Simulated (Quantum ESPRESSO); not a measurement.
## A self-consistent single point of a (101) slab of SnO2 (cut from a parent of space group no. 136; 18 atoms in the cell) with Quantum ESPRESSO

Method of the run: PBE, GBRV 1.5 ultrasoft (PBE) pseudopotentials (plane waves; Quantum ESPRESSO 7.5).

This input was run:

```fortran
&control
  calculation = 'scf',
  prefix = 'scf',
  outdir = './work',
  pseudo_dir = './',
  tprnfor = .true.,
  tstress = .true.,
/
&system
  ibrav = 0,
  nat = 18,
  ntyp = 2,
  ecutwfc = 40,
  ecutrho = 200,
  occupations = 'smearing',
  smearing = 'cold',
  degauss = 0.0036749,
/
&electrons
  conv_thr = 1.0d-10,
  mixing_beta = 0.2,
/
ATOMIC_SPECIES
Sn   118.7100  sn_pbe_v1.4.uspp.F.UPF
O     15.9990  o_pbe_v1.2.uspp.F.UPF
CELL_PARAMETERS angstrom
   4.6933480000     0.0000000000     0.0000000000
   0.0000000000     5.6576720000     0.0000000000
   0.0000000000     0.0000000000    18.9498000000
ATOMIC_POSITIONS crystal
Sn    0.5000000000    0.5914360000    0.3595870000
Sn    0.0000000000    0.0914360000    0.3595870000
Sn    0.5000000000    0.9032750000    0.5000000000
Sn    0.0000000000    0.4032750000    0.5000000000
Sn    0.5000000000    0.2151140000    0.6404130000
Sn    0.0000000000    0.7151140000    0.6404130000
O     0.8059700000    0.8019925000    0.3166260000
O     0.1940300000    0.3808795000    0.4025480000
O     0.6940300000    0.3019925000    0.3166260000
O     0.3059700000    0.8808795000    0.4025480000
O     0.8059700000    0.1138315000    0.4570390000
O     0.1940300000    0.6927185000    0.5429610000
O     0.6940300000    0.6138315000    0.4570390000
O     0.3059700000    0.1927185000    0.5429610000
O     0.8059700000    0.4256705000    0.5974520000
O     0.1940300000    0.0045575000    0.6833740000
O     0.6940300000    0.9256705000    0.5974520000
O     0.3059700000    0.5045575000    0.6833740000
K_POINTS automatic
4 3 1  0 0 0
```

Output (repeated stretches shortened):

```
     Message from routine setup:
     using ibrav=0 with symmetry is DISCOURAGED, use correct ibrav instead
     G-vector sticks info
     --------------------
     sticks:   dense  smooth     PW     G-vecs:    dense   smooth      PW
     Sum        1507    1197    341               162099   116037   17497

     bravais-lattice index     =            0
     lattice parameter (alat)  =       8.8691  a.u.
     unit-cell volume          =    3395.6409 (a.u.)^3
     number of atoms/cell      =           18
     number of atomic types    =            2
     number of electrons       =       156.00
     number of Kohn-Sham states=           94
     kinetic-energy cutoff     =      40.0000  Ry
     charge density cutoff     =     200.0000  Ry
     scf convergence threshold =      1.0E-10
     mixing beta               =       0.2000
     number of iterations used =            8  plain     mixing
     Exchange-correlation= SLA  PW   PBE  PBE
                           (   1   4   3   4   0   0   0)

     crystal axes: (cart. coord. in units of alat)
               a(1) = (   1.000000   0.000000   0.000000 )
               a(2) = (   0.000000   1.205466   0.000000 )
               a(3) = (   0.000000   0.000000   4.037587 )

     reciprocal axes: (cart. coord. in units 2 pi/alat)
               b(1) = (  1.000000  0.000000  0.000000 )
               b(2) = (  0.000000  0.829555  0.000000 )
               b(3) = (  0.000000  0.000000  0.247673 )

     ./sn_pbe_v1.4.uspp.F.UPF
     Pseudo is Ultrasoft + core correction, Zval = 14.0
     Using radial grid of  891 points,  6 beta functions with:
     Q(r) pseudized with  8 coefficients,  rinner =    1.350   1.350   1.350
                                                       1.350   1.350

     ./o_pbe_v1.2.uspp.F.UPF
     Pseudo is Ultrasoft + core correction, Zval =  6.0
     Using radial grid of  737 points,  5 beta functions with:
   [... lines left out ...]
        15        O      tau(  15) = (   0.8059700   0.5131314   2.4122643  )
        16        O      tau(  16) = (   0.1940300   0.0054939   2.7591819  )
        17        O      tau(  17) = (   0.6940300   1.1158644   2.4122643  )
        18        O      tau(  18) = (   0.3059700   0.6082270   2.7591819  )

     number of k points=     6  Marzari-Vanderbilt smearing, width (Ry)=  0.0037
                       cart. coord. in units 2pi/alat
        k(    1) = (   0.0000000   0.0000000   0.0000000), wk =   0.1666667
        k(    2) = (   0.0000000   0.2765182   0.0000000), wk =   0.3333333
        k(    3) = (   0.2500000   0.0000000   0.0000000), wk =   0.3333333
        k(    4) = (   0.2500000   0.2765182   0.0000000), wk =   0.6666667
        k(    5) = (  -0.5000000   0.0000000   0.0000000), wk =   0.1666667
        k(    6) = (  -0.5000000   0.2765182   0.0000000), wk =   0.3333333

     Dense  grid:   162099 G-vectors     FFT dimensions: (  40,  50, 162)

     Smooth grid:   116037 G-vectors     FFT dimensions: (  36,  48, 150)

     Initial potential from superposition of free atoms

     starting charge     149.9997, renormalised to     156.0000

     negative rho (up, down):  5.818E-04 0.000E+00
     Self-consistent Calculation

     iteration #  1     ecut=    40.00 Ry     beta= 0.20
     Davidson diagonalization with overlap
     ethr =  1.00E-02,  avg # of iterations =  8.2

     negative rho (up, down):  3.344E-04 0.000E+00

     total energy              =   -1343.18538255 Ry
     estimated scf accuracy    <       5.49159301 Ry

     iteration #  2     ecut=    40.00 Ry     beta= 0.20
     Davidson diagonalization with overlap
     ethr =  3.52E-03,  avg # of iterations =  1.3

     negative rho (up, down):  3.660E-04 0.000E+00

     total energy              =   -1342.75235940 Ry
     estimated scf accuracy    <       1.56914904 Ry

     iteration #  3     ecut=    40.00 Ry     beta= 0.20
     Davidson diagonalization with overlap
     ethr =  1.01E-03,  avg # of iterations =  3.0

     negative rho (up, down):  7.912E-04 0.000E+00

     total energy              =   -1342.92269247 Ry
     estimated scf accuracy    <       0.26304684 Ry

   [... 15 blocks of this kind left out ...]

     iteration # 19     ecut=    40.00 Ry     beta= 0.20
     Davidson diagonalization with overlap
     ethr =  1.88E-13,  avg # of iterations =  3.0

     negative rho (up, down):  7.613E-04 0.000E+00

     total energy              =   -1342.97178922 Ry
     estimated scf accuracy    <          1.0E-10 Ry

     iteration # 20     ecut=    40.00 Ry     beta= 0.20
     Davidson diagonalization with overlap
     ethr =  1.00E-13,  avg # of iterations =  2.0

     negative rho (up, down):  7.699E-04 0.000E+00
     End of self-consistent calculation

          k = 0.0000 0.0000 0.0000 ( 14433 PWs)   bands (ev):

   -21.1825 -21.1277 -21.1045 -20.9283 -20.7520 -20.4717 -20.4285 -20.3561
   -20.3440 -20.3025 -20.2460 -20.2138 -20.2013 -20.1885 -20.1468 -20.1457
   -20.1346 -20.1210 -20.1084 -20.0976 -20.0816 -20.0531 -20.0519 -20.0371
   -20.0145 -19.9884 -19.9611 -19.9438 -19.9212 -19.9150 -18.9419 -18.3253
   -17.2715 -16.9758 -16.8129 -16.8126 -16.0675 -15.8738 -15.8325 -15.4058
   -14.5057 -14.4708  -8.1790  -7.5948  -7.0709  -6.3603  -5.3675  -5.1896
    -4.7302  -4.4000  -4.3016  -4.2267  -3.9431  -3.7967  -3.6712  -3.4595
    -3.1088  -2.9184  -2.4019  -2.1443  -2.0480  -1.9107  -1.5944  -1.2658
    -1.1920  -1.1381  -1.1244  -1.0203  -0.8632  -0.7775  -0.5109  -0.4949
    -0.4744  -0.4172  -0.0778  -0.0321   0.4336   0.4406   0.8545   1.4579
     4.3778   4.4184   4.5336   6.4270   6.5146   6.5676   6.8120   6.8131
     7.4657   7.7576   7.7893   8.0107   8.1608   8.5807

          k = 0.0000 0.2765 0.0000 ( 14496 PWs)   bands (ev):

   -21.0773 -21.0634 -21.0010 -20.7849 -20.7815 -20.5831 -20.5191 -20.4380
   -20.3879 -20.3675 -20.2758 -20.2725 -20.2352 -20.2025 -20.1801 -20.1624
   -20.1279 -20.1264 -20.1238 -20.1168 -20.0710 -20.0548 -20.0499 -20.0484
   -20.0157 -20.0008 -19.9518 -19.9409 -19.9322 -19.9266 -18.6592 -17.9596
   -17.9475 -17.3591 -16.4157 -16.2585 -15.9931 -15.7205 -15.6304 -15.5573
   -14.9000 -14.8733  -7.9690  -7.1307  -7.1005  -6.2101  -5.9028  -4.9004
    -4.5803  -4.5119  -4.1498  -3.8965  -3.8706  -3.4675  -3.2695  -3.2277
    -2.8067  -2.7442  -2.6498  -2.5769  -2.3559  -2.1142  -1.9554  -1.9182
    -1.6227  -1.5687  -1.5227  -1.2390  -0.9880  -0.8852  -0.5324  -0.4036
    -0.3448  -0.3390  -0.1183  -0.0923   0.1359   0.1968   1.9982   2.2685
     3.6096   3.6856   4.8838   5.7453   6.8650   7.0909   7.2551   7.3558
     7.5949   7.6648   8.2950   8.4634   8.5877   8.8565

   [... 4 blocks of this kind left out ...]

     the Fermi energy is     0.6827 ev

!    total energy              =   -1342.97178929 Ry
     estimated scf accuracy    <          2.1E-12 Ry
   [... lines left out ...]
     atom    7 type  2   force =     0.02428572    0.01224414   -0.01431569
     atom    8 type  2   force =     0.01704573    0.00860208   -0.02597795
     atom    9 type  2   force =    -0.02428572    0.01224414   -0.01431569
     atom   10 type  2   force =    -0.01704573    0.00860208   -0.02597795
     atom   11 type  2   force =     0.00285052   -0.00100354    0.01335954
     atom   12 type  2   force =    -0.00285053    0.00100506   -0.01335985
     atom   13 type  2   force =    -0.00285052   -0.00100354    0.01335954
     atom   14 type  2   force =     0.00285053    0.00100506   -0.01335985
     atom   15 type  2   force =    -0.01704508   -0.00860430    0.02597840
     atom   16 type  2   force =    -0.02428466   -0.01224565    0.01431549
     atom   17 type  2   force =     0.01704508   -0.00860430    0.02597840
     atom   18 type  2   force =     0.02428466   -0.01224565    0.01431549

     Total force =     0.226694     Total SCF correction =     0.000006

     negative rho (up, down):  7.699E-04 0.000E+00
          total   stress  (Ry/bohr**3)                   (kbar)     P=       26.27
   0.00007157   0.00000000   0.00000000           10.53        0.00        0.00
   0.00000000   0.00015231   0.00002797            0.00       22.41        4.11
   0.00000000   0.00002797   0.00031177            0.00        4.11       45.86

   JOB DONE.
```

The run converged in 20 iterations.

The starting cell comes from a database of computed structures (which also holds hypothetical and non-ambient phases and stackings), without a prior relaxation at this level. The slab is cut from that crystal, and its faces are unrelaxed. Its lattice was rescaled in the plane by a random factor within 2.5 % of one. Spin polarisation is off, though cut faces can carry moments; a gap of a slab can lie between surface states. Forces in this geometry exceed 1 eV/Å.

Cost on one core of a shared machine: roughly 5 min.
